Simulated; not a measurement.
VN: response to strain

The parent structure is VN in the rock salt structure (space group Fm-3m, No. 225; a = 4.103 Å; weakly magnetic (sensitive to the mesh)). Axes: x, y, z lie along the cube axes.

Strains are applied to the cell and any free atomic positions relax; under biaxial strain the out-of-plane vector relaxes too.

Method: r2SCAN, PAW, 500 eV (no spin-orbit coupling).

**Question.** Only one of these ends up non-magnetic. Which?
A. uniaxial strain ε_xx = −3.69 %
B. strain tensor (xx, yy, zz, yz, xz, xy) = (+0.37, −0.49, −1.06, −0.31, +0.25, −0.61) %
C. biaxial strain +3.17 %, plane normal [111], relaxed out of plane
D. uniaxial strain ε_yy = +2.55 %

**Answer.** A, uniaxial strain ε_xx = −3.69 %. Computed: uniaxial strain ε_xx = −3.69 %: non-magnetic; biaxial strain +3.17 %, plane normal [111], relaxed out of plane: ferromagnetic; uniaxial strain ε_yy = +2.55 %: ferromagnetic; strain tensor (xx, yy, zz, yz, xz, xy) = (+0.37, −0.49, −1.06, −0.31, +0.25, −0.61) %: weakly magnetic (sensitive to the mesh)

The magnetic state is the one reached from the starting moments; the real material's order can differ, and small cells can't hold many antiferromagnetic ones. Without a gap, meshes like the base's 19×19×19 leave anisotropic stresses uncertain by several tenths of a GPa, and small strain energies with them. Stability against distortions was not tested. Seeded moments were not kept for uniaxial strain ε_xx = −3.69 % and the base.
